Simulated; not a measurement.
```xyz
6
Lattice="14.0000 0.0000 0.0000 0.0000 14.0000 0.0000 0.0000 0.0000 3.0297" Properties=species:S:1:pos:R:3 pbc="T T T"
C      6.5492     7.0000     0.0000
C      7.4508     7.0000     1.5149
Cl     5.5494     8.4529     0.0000
Cl     5.5494     5.5471     0.0000
Cl     8.4506     8.4529     1.5149
Cl     8.4506     5.5471     1.5149
```

The numbers are results of PBE (plane waves to 420 eV, PAW), not measurements. Mesh 1×1×116. No spin polarisation. Isolated but for its images some 11 Å away. A hypothetical model. Symmetry and one short period hold its shape; lower forms weren't sought. Pairing along the axis, which can open a gap, is among the distortions not tried. On relaxing, bonds broke or formed, so the name tells the start alone.

**Question.** Tabulate the two highest filled and two lowest empty levels along the axis, from the valence top.

**Answer.** 
| k (2π/c) | v2 (eV) | v1 (eV) | c1 (eV) | c2 (eV) |
|---|---|---|---|---|
| 0.000 | -0.73 | 0.00 | 1.83 | 3.42 |
| 0.042 | -0.80 | -0.08 | 1.95 | 3.44 |
| 0.083 | -1.01 | -0.31 | 2.28 | 3.48 |
| 0.125 | -1.31 | -0.65 | 2.79 | 3.54 |
| 0.167 | -1.68 | -1.06 | 3.39 | 3.63 |
| 0.208 | -1.70 | -1.49 | 3.70 | 3.80 |
| 0.250 | -1.92 | -1.68 | 3.79 | 3.80 |
| 0.292 | -2.27 | -1.67 | 3.79 | 3.90 |
| 0.333 | -2.22 | -1.67 | 3.80 | 3.99 |
| 0.375 | -2.12 | -1.68 | 3.83 | 4.05 |
| 0.417 | -2.02 | -1.71 | 3.89 | 4.08 |
| 0.458 | -1.92 | -1.76 | 3.96 | 4.07 |
| 0.500 | -1.83 | -1.83 | 4.03 | 4.03 |
